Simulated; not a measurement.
Consider TiCo₂ in the cubic Laves (MgCu2 type) structure (space group Fd-3m, No. 227; a = 6.5532 Å; non-magnetic). Axes: x, y, z lie along the cube axes.

Method: PBEsol/PAW, no spin-orbit coupling.

Before the change:

- Shortest interatomic distance = 2.317 Å
- Band gap = zero
- Pressure = 0.0 GPa

Perturbation: biaxial strain −1.13 %, plane normal [001], relaxed out of plane (Cartesian); in-plane vectors clamped, the third vector and the atoms free.

Estimate the effect on the shortest interatomic distance, band gap and pressure.

The shortest interatomic distance drops by 0.026 Å (2.317 Å → 2.291 Å); the band gap is still zero; the pressure (mean of the normal stresses, compression positive) goes from zero to 3.0 GPa.

Stability against distortions was not tested. Starting moments died away, wholly or in part, for the base; another magnetic solution may exist. All final runs are without spin polarisation.
